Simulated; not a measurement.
The slab is Si(100) 2x1 dimer surface, one row of 4 dimers, 5 layers, bottom layer H-capped and fixed, every top atom capped by H; cell 7.7 x 15.3 Å; about 5 Å thick over the host's atoms, 24 atoms held; the lower dihydride is canted and the layers over it are shifted sideways by a few tenths of an Å, alike in all states. These are PBE-D3(BJ) (plane waves to 420 eV, PAW) values and carry that method's errors. k mesh 2 x 1 x 1. The slab states were run without spin polarisation. No spin-orbit coupling. No Hubbard U. Slab thickness, cell and mesh are as stated and are not converged limits. Energies are static: no zero-point or thermal part. Each state was relaxed from one prepared geometry.

One WF6 a cell is brought to Si(100)-2x1:H. Relaxed result near the molecule:

```
atom   x (Å)   y (Å)   z (Å)
-----  -----  ------  ------
H(60)  4.593   8.247   9.007
H(61)  8.825   8.247   9.007
H(62)  8.824  12.169   9.010
H(63)  4.593  12.169   9.011
W(a0)  6.710  10.189  11.094
F(a1)  6.710  10.210   9.231
F(a2)  6.710  10.164  12.950
F(a3)  6.714   8.332  11.059
F(a4)  6.706  12.047  11.104
F(a5)  4.854  10.187  11.095
F(a6)  8.566  10.196  11.095
```

Task: What is the adsorption energy against the free WF6 and the slab before, and how much of it is dispersion?

Result: -0.33 eV (negative: bound); the D3 term gives -0.36 eV of it. Its closest contacts to the rest of the cell: F(a5)...H(60) 2.86 Å, F(a6)...H(61) 2.87 Å, F(a6)...H(62) 2.88 Å.
